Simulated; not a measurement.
# A computed series for hypothetical wurtzite GeSe: response to strain

Base system: GeSe in the wurtzite structure (space group P6_3mc, No. 186; a hypothetical phase, not in the database extracts checked).

```xyz
4
Lattice="4.7902 0.0000 0.0000 -2.3951 4.1484 0.0000 0.0000 0.0000 5.8625" Properties=species:S:1:pos:R:3 pbc="T T T"
Ge     2.3951     1.3828     0.2035
Ge     0.0000     2.7656     3.1347
Se     2.3951     1.3828     3.4617
Se     0.0000     2.7656     0.5305
```

Cartesian axes are those of the cell as printed.

Strains are applied to the cell and any free atomic positions relax; under biaxial strain the out-of-plane vector relaxes too.

Levels (PAW, earlier PAW set): PBE (420 eV, no SOC); PBEsol (420 eV, spin-orbit coupling left out).

The base cell above is that of PBE; each level relaxes its own structures.

Notes on the quantities. pressure: mean of the normal stresses, compression positive.

```json
[
 {"case": "biaxial strain +2.46 %, plane normal [001], relaxed out of plane", "pressure, PBE": "-1.47 GPa", "pressure, PBEsol": "-1.79 GPa"},
 {"case": "isotropic strain −5.48 %", "pressure, PBE": "8.3 GPa", "pressure, PBEsol": "9.8 GPa"},
 {"case": "isotropic strain −1.95 %", "pressure, PBE": "2.28 GPa", "pressure, PBEsol": "2.69 GPa"},
 {"case": "isotropic strain +0.38 %", "pressure, PBE": "-0.37 GPa", "pressure, PBEsol": "-0.44 GPa"},
 {"case": "isotropic strain +2.18 %", "pressure, PBE": "-1.85 GPa", "pressure, PBEsol": "-2.22 GPa"},
 {"case": "isotropic strain +3.50 %", "pressure, PBE": "-2.68 GPa", "pressure, PBEsol": "-3.22 GPa"},
 {"case": "isotropic strain +3.72 %", "pressure, PBE": "-2.79 GPa", "pressure, PBEsol": "-3.36 GPa"},
 {"case": "isotropic strain +5.03 %", "pressure, PBE": "-3.40 GPa", "pressure, PBEsol": "-4.10 GPa"},
 {"case": "uniaxial strain ε_xx = +1.34 %", "pressure, PBE": "-0.50 GPa", "pressure, PBEsol": "-0.58 GPa"},
 {"case": "uniaxial strain ε_zz = −1.63 %", "pressure, PBE": "0.45 GPa", "pressure, PBEsol": "0.56 GPa"}
]
```

The base cell is already strongly flattened along c compared with ideal wurtzite. At −5.48 % the Ge and Se atoms of each layer become practically coplanar in PBEsol, so the structure is no longer wurtzite, while in PBE the layers stay slightly buckled.

The two levels differ by at most about 1.5 GPa. They put the cases in the same order.

The mesh was chosen for an insulator and is coarse for the gapless case. Stability against distortions was not tested. All final runs are without spin polarisation.
